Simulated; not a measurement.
Reference: GaN (F-43m), PBE with spin-orbit coupling, rigid bands (plane waves, PAW); axes and stresses refer to this cell.

```xyz
2
Lattice="0.0000 2.2491 2.2491 2.2491 0.0000 2.2491 2.2491 2.2491 0.0000" Properties=species:S:1:pos:R:3 pbc="T T T"
Ga     0.0000     0.0000     0.0000
N      1.1245     1.1245     1.1245
```

The Seebeck coefficient, p-type 1e19 cm⁻³ is 437 μV/K and the Seebeck coefficient, n-type 1e19 cm⁻³ is -100 μV/K. The hole conductivity mass is 0.98 mₑ.

After one change the values are Seebeck coefficient, p-type 1e19 cm⁻³ 254 μV/K; Seebeck coefficient, n-type 1e19 cm⁻³ -75 μV/K; hole conductivity mass 0.42 mₑ. Name the change that produced these shifts.
A) biaxial stress in (111) of -16 GPa (compression positive)
B) uniaxial stress along [110] of -28 GPa (compression positive)
C) biaxial stress in (110) of 8 GPa (compression positive)
D) biaxial stress in (001) of -12 GPa (compression positive)

B, uniaxial stress along [110] of -28 GPa (compression positive)

Masses are for dilute carriers at 300 K, harmonic means over directions unless an axis is named. Seebeck coefficients are for the stated density at 300 K, with one relaxation time for all states and whether or not that doping can be reached. Stresses and pressures are the targets of the relaxation.  The structure type is held under load, also where the real crystal would transform.

GaN (F-43m) is not the form stable at room temperature and pressure; it is a metastable, high-pressure, high- or low-temperature or hypothetical form.
